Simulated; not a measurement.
ZrMn2 (Fd-3m, No. 227; start mp-2116) was calculated with PBEsol (PAW).

Settings: plane-wave cutoff 500 eV, 14×14×14 k mesh, Fermi–Dirac smearing 0.1 eV, spin-polarised start with all Mn moments parallel and those on Zr opposed, scalar-relativistic PAW data made under PBE.

Cell (relaxed at this level):

Space group Fd-3m, origin choice 1 (No. 227); a = 6.924 Å, b = 6.924 Å, c = 6.924 Å, α = 90.00°, β = 90.00°, γ = 90.00°

```tsv
atom	site	symmetry	x	y	z
Zr	8b	-43m	0.5000	0.5000	0.5000
Mn	16c	.-3m	0.1250	0.1250	0.1250
```
(The calculation used a cell of 6 atoms; values per cell refer to that cell.)

Problem. Estimate the magnetic moment (largest site, within a sphere) that the calculation returns.

Solution. 
* **magnetic moment (largest site, within a sphere)**: 0.68 μB

The run finds no gap.

Note: the magnetic order was assumed, not searched for or taken from measurement; the relaxation could not lower the start's symmetry, so the cell can be a saddle point above a distorted one.

Moments are spin moments.

The computed numbers hold no vibrational or temperature effects.

Computing time: very roughly 14 core-minutes.

The start is a Materials Project structure, the cubic C15 Laves form; ZrMn2 as normally made is the hexagonal C14 Laves phase.
